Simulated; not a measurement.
Sc on the Al site (Sc_Al) in Al3Sc (Pm-3m) (start: the Al site; 32-site cell, 5×5×5 Γ-centred sampling), Sc-rich (Δμ(Al) = -0.36 eV, Δμ(Sc) = -0.72 eV, bounded by ScAl2 (Fd-3m); only phases computed here count, gases as isolated molecules at 0 K). Method: PBE, PAW (plane waves to 420 eV). In charge state 0 (not spin-polarised) the formation energy is 1.00 eV. The crystal has 4.33 × 10^22 Al sites per cm³.

Task: Estimate the equilibrium concentration at 1100 K in the dilute limit, leaving out vibrational entropy and degeneracy.

Result: kT = 0.0948 eV; c = N exp(−E_f / kT) = 4.33 × 10^22 × exp(−10.5) ≈ 1 × 10^18 cm^-3. An error of 0.2 eV in E_f moves this by a factor of 8.
